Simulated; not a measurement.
An input for Rh-slab alone, frozen as in the stack:

Input:
```yaml
crystal:
  lattice:
    - [2.667518936, 0.0, 0.0]
    - [-1.333759468, 2.310139164, 0.0]
    - [0.0, 0.0, 33.219]
  atoms:
    - { symbol: Rh, position: [0.333333333, 0.666666667, 0.529873037] }
    - { symbol: Rh, position: [0.666666667, 0.333333333, 0.596845587] }
    - { symbol: Rh, position: [0.0, 0.0, 0.662445086] }
    - { symbol: Rh, position: [0.333333333, 0.666666667, 0.727880776] }
  symmetry: { detect: true }
basis:
  ecutwfc: 420
  ecutrho_ratio: 4
  xc_grid: 2
kpoints:
  mp_grid: { grid: [18, 18, 1] }
hamiltonian:
  xc: pbe
  dispersion: d3bj
  pseudopotentials: { kind: paw }
scf:
  n_extra_bands: 17
  occupations: { method: fermi_dirac, width: 0.05 }
output:
  forces: true
  eigenvalues: true
efield:
  axis: 3
  dipole_correction: true
```

The numbers are results of PBE+D3(BJ) (plane waves to 420 eV, PAW), not measurements. Spin–orbit coupling is left out. Its k-point mesh 18×18×1, Fermi–Dirac width 0.05 eV. A dipole correction is on.

Write the closing report of this run, without the band table and long remarks, to eight decimals at most.


```
SCF converged after 8 iterations
Free energy (F): -25611.908641 eV
Harris-Foulkes:  -25611.908641 eV  (|F-HF|=2.43e-9)
Internal energy: -25611.856351 eV  (E = F + TS)
E sigma→0 (E₀):  -25611.882496 eV
Entropy (-TS):   -0.052290 eV (-13.072 meV/atom)
Fermi energy:    2.241513 eV
Dipole field:    D = 0.000720 V/Å  (p = 0.000814 e·Å, saw-weighted, corrected)
Work function:   Φ+ = 5.1736 eV   Φ− = 5.1975 eV
Levels:          The Fermi level and band energies are counted from a zero that moves with the ramp; work functions are not
--- Per-component energies (eV) ---
  E_band       = -1699.036974
  E_kinetic    = 2291.865395
  E_local      = -213051.867482  (includes V_loc(G=0)·N_el)
  E_nonlocal   = 1421.157940
  E_hartree    = 104918.664708
  E_xc         = -885.673711
  E_vxc        = -1111.561643  (∫ρ·V_xc dr)
  E_paw        = -14348.629828  (= ΣΔE_a)
  E_vpaw       = -1085.923649  (= ΣTr[D̂ρ^β])
  E_aug_tail   = 0.003373  (compensation charges beyond the density's cutoff)
  E_efield     = 0.000000  (sawtooth field / dipole correction)
  E_vefield    = -0.000624  (∫n·V_field dr)
  E_ewald      = 94044.571439
  E_disp       = -1.948185  (pairwise vdW)
  E_smearing   = -0.052290  (= −TS)
  E_closure    = 0.000000  (closes the sum)
  Σ components = -25611.908641   (vs F -25611.908641, Δ=0.00e0)
--- Forces (eV/Å), atoms counted from 1 ---
  atom   1  Rh    0.00000000     0.00000000     0.31582884
  atom   2  Rh     0.00000000    0.00000000    -0.15434526
  atom   3  Rh    0.00000000     0.00000000    -0.23748856
  atom   4  Rh    0.00000000     0.00000000     0.07600214
  max |Σ_I F_I| component: 2.84e-6 eV/Å
```

Cost: roughly 27 core-seconds.
